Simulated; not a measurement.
**LuIr2 (Fd-3m, No. 227)**

All values below come from LDA (PAW).

Settings: plane-wave cutoff 500 eV, 14×14×14 k mesh, Fermi–Dirac smearing 0.1 eV, no spin polarisation, scalar-relativistic PAW data made under PBE.

Cell: relaxed at this level.

For LuIr2 (Fd-3m, No. 227), the equilibrium volume per atom is 16.71 Å³/atom and the lattice constant a is 7.374 Å. The band gap is zero (no gap).

Spin–orbit coupling is not included.

Static lattice: no zero-point or thermal effects.
